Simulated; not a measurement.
A constructed model of the (111) surface of silicon, (√3x√3)R30° Bi adatom at H3 (bottom of the slab: 3 F on 3 bottom sites)

Level of theory: HSE06, at the PBE geometry (plane waves to 420 eV, PAW).

Set-up: 28 atoms, 13.4 Å thick at the start with caps and adatoms (thin: gaps and levels are the slab's own); mesh 3x3x1; 0.025 eV smearing; dipole correction on; single point; on the structure that PBE left under its start's symmetry; no spin, no spin-orbit, no U. In PBE it lies 0.16 eV a 1x1 cell over the lowest computed structure of the same composition ((√3x√3)R30° Bi adatom at T4).

```json
{
 "gap_of_the_slab_on_its_k_mesh": "0.89 eV",
 "highest_filled_level_below_the_top_vacuum_level": "4.41 eV",
 "cost": "roughly 30 core-minutes"
}
```
